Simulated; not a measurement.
# Effect of Ba on a F site (antisite), symmetric start on BaF2

Start from an 18-atom supercell of BaF$_{2}$ in the fluorite structure (space group Fm-3m, No. 225; a = 6.195 Å) at its relaxed geometry.

The change: a neutral Ba on a F site (antisite), symmetric start, atoms relaxed at fixed cell.

Calculations: r2SCAN, no spin-orbit coupling. Γ-centred 4×4×4 mesh, Fermi–Dirac width 0.01 eV.

The pressure goes from zero to 4.2 GPa and the gap of the supercell goes from 7.41 eV to zero. The total moment of the cell comes out as 1.0 μB and the energy gained by relaxation is 6.16 eV.

Final structure:

```xyz
18
Lattice="3.0974 6.1947 3.0974 3.0974 -6.1947 3.0974 6.1947 3.0974 -3.0974" Properties=species:S:1:pos:R:3 pbc="T T T"
Ba     5.8663    -0.3552    -0.3285
Ba     0.0345    -0.0430    -0.0328
Ba     3.0646     3.0544     0.0345
Ba     6.6396     5.8967     0.4449
Ba     9.6400     3.5054    -0.4476
Ba     5.7471     3.5054     3.4453
Ba     7.8367     1.3380     1.6420
F      7.5748     4.6729    -1.6295
F      4.5652     4.6729     1.3800
F      4.6265     1.8292    -1.5682
F     10.9433     4.5191     1.6016
F      4.6989    -1.6757     1.6512
F      7.7190    -1.2220     1.5243
F      7.6144     1.7379    -0.8715
F      5.3232     1.7379     1.4197
F      7.7596     3.8370     1.5649
F     10.3564     1.6275     1.4951
F      7.6899     1.6275     4.1616
```

Cost of the whole job for the changed cell (relaxation, final SCF and bands): around 2.5 core-hours (rough).

Other magnetic orders, which the real material may have, were not ruled out. In so small a cell the defect repeats every few ångströms: this is an ordered compound, not a dilute defect. A case with no gap was solved on a k-mesh chosen for an insulator, which is coarse for it. The defect started on the symmetric site and kept its symmetry, so it may sit on a saddle. Seeded moments were not kept for Ba on a F site (antisite). The defect cell is spin-polarised and ends with 1.0 μB.
